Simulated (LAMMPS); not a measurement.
Consider SiC (zinc blende), 1000 atoms, at 2610 K and 0 GPa, heated as the crystal in molecular dynamics.

Computed with classical MD, pair style tersoff, file SiCGe.tersoff (SiCGe.tersoff-Si(D)-C); code LAMMPS.

Starting crystal:

```
CSi
1.0
    4.36000     0.00000     0.00000
    0.00000     4.36000     0.00000
    0.00000     0.00000     4.36000
Si C
4 4
Direct
  0.00000   0.00000   0.00000
  0.00000   0.50000   0.50000
  0.50000   0.00000   0.50000
  0.50000   0.50000   0.00000
  0.25000   0.25000   0.75000
  0.25000   0.75000   0.25000
  0.75000   0.25000   0.25000
  0.75000   0.75000   0.75000
```

Problem. Estimate the coordination number of Si by C, the enthalpy per atom, the coordination number of C by Si, the state found for this model.

Solution. coordination number of Si by C: 4.00 (counted to 2.90 Å); enthalpy per atom: -5.468 ± 0.001 eV; coordination number of C by Si: 4.00 (counted to 2.90 Å); state found: crystal; no diffusion seen in 30 ps.

Caution: a run this short can hold a crystal over, or a liquid under, the potential's melting point.
